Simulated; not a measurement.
**1T (CdI2-type) GeI2 (model structure)**

Calculation: PBE (plane waves, PAW).

Cell: relaxed at this level.

- interlayer binding energy: 0.6 meV/Å²
- layer repeat distance: 7.756 Å

Note: the relaxation could raise the start's symmetry but not lower it, so the cell can be a saddle point; the cell has widely spaced layers and the level no dispersion term, so their spacing and the moduli can rest on weak binding.

Spin–orbit coupling is not included.

Computed values are for the static lattice.

Cost on a shared machine: very roughly 8 core-minutes.

A model structure was made by putting elements into a prototype or built by hand; it is no filed structure, need not be a known phase, and can be a saddle point held by its symmetry.
